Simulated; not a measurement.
Reference: CdTe (F-43m), r2SCAN with spin-orbit coupling, rigid bands (plane waves, PAW); axes and stresses refer to this cell.

```xyz
2
Lattice="0.0000 3.2446 3.2446 3.2446 0.0000 3.2446 3.2446 3.2446 0.0000" Properties=species:S:1:pos:R:3 pbc="T T T"
Cd     0.0000     0.0000     0.0000
Te     1.6223     1.6223     1.6223
```

band gap: 1.01 eV
Seebeck coefficient, n-type 1e19 cm⁻³: -64 μV/K
hole conductivity mass: 0.54 mₑ

Question: After one change the values are band gap 0.96 eV; Seebeck coefficient, n-type 1e19 cm⁻³ -65 μV/K; hole conductivity mass 0.33 mₑ. Name the change that produced these shifts.
(A) biaxial stress in (001) of -1.5 GPa (compression positive)
(B) biaxial stress in (001) of -0.5 GPa (compression positive)
(C) biaxial stress in (001) of -1 GPa (compression positive)
(D) biaxial stress in (001) of 1.5 GPa (compression positive)

Answer: D, biaxial stress in (001) of 1.5 GPa (compression positive)

Masses are for dilute carriers at 300 K, harmonic means over directions unless an axis is named. Seebeck coefficients are for the stated density at 300 K, with one relaxation time for all states and whether or not that doping can be reached. Stresses and pressures are the targets of the relaxation.  The structure type is held under load, also where the real crystal would transform.
